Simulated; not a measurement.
A stack in vacuum: MoTe2 (1×1) on TaSe2 (1×1), started at antiparallel, no shift (TaSe2 trigonal-prismatic (1H); MoTe2 trigonal-prismatic (1H); facing atoms over hollows or bridges; layers strained to one cell).

Level of theory: PBE+D3(BJ) (plane waves to 420 eV, PAW). Scalar-relativistic, without spin–orbit coupling; the runs are not spin-polarised; with elements this heavy it can move edges by tenths of an eV. Its k-point mesh 15×15×1, Fermi–Dirac width 0.05 eV. A dipole correction is on.

Predict its spacing, binding and band alignment.

The gap between facing atomic planes is 3.07 Å and the step of the vacuum level across the stack (top less bottom) comes out as -0.72 eV. The in-plane strain of MoTe2 against the same sheet relaxed alone is -1.9 % and the interaction energy of the frozen layers comes out as -38.9 meV/Å². The interaction energy without the D3 term at this geometry is +2.7 meV/Å². The work functions of the lower and upper faces is 5.43 and 4.71 eV and the electron and hole barriers of MoTe2, by shifting the isolated sheet's edges rigidly with the potential inside it comes out as 1.08 and 0.05 eV. The work function of the TaSe2 layer alone, frozen as in the stack, is 5.34 eV on the side that faces MoTe2 in the stack. The electron barrier by the Schottky–Mott rule, from the layers frozen as in the stack comes out as 1.73 eV.
